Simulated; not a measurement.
TiC: response to strain

Take TiC in the rock salt structure (space group Fm-3m, No. 225; a = 4.3327 Å; relaxed with 0.1 eV smearing) as the base. Axes: x, y, z lie along the cube axes.

Strains are applied to the cell and any free atomic positions relax; under biaxial strain the out-of-plane vector relaxes too; under stress the whole cell relaxes.

Levels (PAW, earlier PAW set): PBE (420 eV, without spin-orbit coupling); r2SCAN (500 eV, no spin-orbit coupling).

The base cell above is that of PBE; each level relaxes its own structures.

Notes on the quantities. energy relative to the base: free energy F.

| case | energy relative to the base, PBE | energy relative to the base, r2SCAN |
|---|---|---|
| biaxial strain +4.98 %, plane normal [001], relaxed out of plane | +76 meV/atom | +79 meV/atom |
| biaxial strain +1.16 %, plane normal [111], relaxed out of plane | +4.4 meV/atom | ___ |
| isotropic strain −1.19 % | +10 meV/atom | +11 meV/atom |
| isotropic strain +2.86 % | +54 meV/atom | +56 meV/atom |
| isotropic strain +3.02 % | +60 meV/atom | +62 meV/atom |
| uniaxial strain ε_xx = −0.93 % | +1.4 meV/atom | ___ |
| uniaxial strain ε_xx = −0.67 % | +0.7 meV/atom | ___ |
| uniaxial strain ε_xx = +3.52 % | +18 meV/atom | +18 meV/atom |
| uniaxial strain ε_yy = −5.97 % | +72 meV/atom | ___ |
| uniaxial strain ε_yy = −0.51 % | +0.4 meV/atom | ___ |
| uniaxial stress, 0.5 GPa compression along x | 0.0 meV/atom | ___ |
| tensor shear ε_xy = −0.49 % | +0.5 meV/atom | +0.6 meV/atom |

Question: Complete the table.

Answer: 
- biaxial strain +1.16 %, plane normal [111], relaxed out of plane, energy relative to the base, r2SCAN: +4.8 meV/atom
- uniaxial strain ε_xx = −0.93 %, energy relative to the base, r2SCAN: +1.5 meV/atom
- uniaxial strain ε_xx = −0.67 %, energy relative to the base, r2SCAN: +0.8 meV/atom
- uniaxial strain ε_yy = −5.97 %, energy relative to the base, r2SCAN: +75 meV/atom
- uniaxial strain ε_yy = −0.51 %, energy relative to the base, r2SCAN: +0.4 meV/atom
- uniaxial stress, 0.5 GPa compression along x, energy relative to the base, r2SCAN: 0.0 meV/atom

The two levels differ by at most about 2.9 meV/atom. They put the cases in the same order.

Beyond what the load breaks, stability against distortions was not tested. All final runs are without spin polarisation.
